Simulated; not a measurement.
Take ZrSe2 in the CdI2 type structure (space group P-3m1, No. 164; layered, stacked along the Cartesian z axis) as the base.

```
ZrSe2
1.0
    3.73508     0.00000     0.00000
   -1.86754     3.23468     0.00000
    0.00000     0.00000     6.03154
Zr Se
1 2
Direct
  0.00000   0.00000   0.00000
  0.33333   0.66667   0.26507
  0.66667   0.33333   0.73493
```

The other end (x = 1) is ZrO$_{2}$ in the CdI2 type structure (space group P-3m1, No. 164; a hypothetical phase, not in the database extracts checked; layered, stacked along the Cartesian z axis): 14.14 Å³/atom, gap 3.97 eV; this end may not be an ambient phase.

All numbers come from an electronic-structure code, PBE-D3(BJ), PAW, cutoff 420 eV, no SOC.

For the base:

| Property | Value |
|---|---|
| Band gap | zero |
| Shortest interatomic distance | 2.684 Å |

It is then changed as follows: O replaces 50.0 % of the Se, ordered in a cell of 3 atoms (starting symmetry P3m1) and fully relaxed.

Starting cell:

```
CELL_PARAMETERS angstrom
     -1.72716    -2.99154     0.00000
     -1.72716     2.99154     0.00000
      0.00000     0.00000    -5.57817
ATOMIC_POSITIONS crystal
  Zr 0.00000 0.00000 0.00000
  Se 0.66667 0.33333 0.73493
  O  0.33333 0.66667 0.26507
```

Question: What happens to the band gap, gap character and shortest interatomic distance?

Answer: The band gap changes from zero to 0.54 eV; the gap character (in this cell's own zone, which can be folded) is indirect, Γ → K; the shortest interatomic distance falls by 0.560 Å to 2.124 Å.

Each cell is one ordered arrangement of few atoms, which overstates ordering effects compared with a random alloy. No phonon test of stability was made. All final runs are without spin polarisation. Gaps under 0.05 eV, about the width of the smearing, are given as zero. The zero or small gap of ZrSe2 may open or grow at a better level of theory. Labels are those of the standard path for the cell's own space group.
